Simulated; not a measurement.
Cs2AgBiBr6, response to strain

Start from Cs2AgBiBr6 (space group Fm-3m, No. 225; a = 11.479 Å). Axes: x, y, z lie along the cube axes.

Strains are applied to the cell and any free atomic positions relax.

Method: PBE (PAW; 420 eV plane waves; no spin-orbit coupling).

Notes on the quantities. energy relative to the base: free energy F; pressure: mean of the normal stresses, compression positive.

```tsv
change	smallest direct gap	energy relative to the base	pressure	band gap
base	2.30 eV	0 meV/atom	-0.01 GPa	1.33 eV
tensor shear ε_xy = +0.80 %	2.29 eV	+0.2 meV/atom	-0.01 GPa	1.32 eV
tensor shear ε_xy = +0.40 %	2.30 eV	+0.1 meV/atom	-0.01 GPa	1.32 eV
tensor shear ε_xy = +1.60 %	2.27 eV	+0.8 meV/atom	0.00 GPa	1.31 eV
tensor shear ε_xy = +2.00 %	2.26 eV	+1.3 meV/atom	0.00 GPa	1.30 eV
tensor shear ε_xy = +1.20 %	2.28 eV	+0.4 meV/atom	-0.01 GPa	1.31 eV
```

With Bi present, leaving out spin-orbit coupling can change the band edges. No phonon test of stability was made.
